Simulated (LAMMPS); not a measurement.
Film growth with the substrate temperature varied; first case: 140 Cd and 180 Te atoms arriving one at a time, 3 ps apart with 0.2 eV each, on 1053 Å² of the (001) face of CdTe (zinc blende) held at 270 K.

All values are model results, not measurements: classical MD, pair style sw, file CdTeZnSeHgS0.sw (LAMMPS).

```csv
T (K),crystalline share,film,roughness,height,below the old surface
270,0.52,partly crystalline,1.9 Å,11 Å,0 of 320
540,0.92,crystalline,1.6 Å,10 Å,2 of 319
810,0.94,crystalline,2.2 Å,10 Å,5 of 318
```

Caution: growth rates of MD are many orders above those of real deposition.

Caution: the face is polar, and the substrate at 270 K has one Te layer fewer than those at 540 and 810 K. The species on top may therefore differ between the runs, so the jump in crystalline share after 270 K can't be put down to temperature alone.
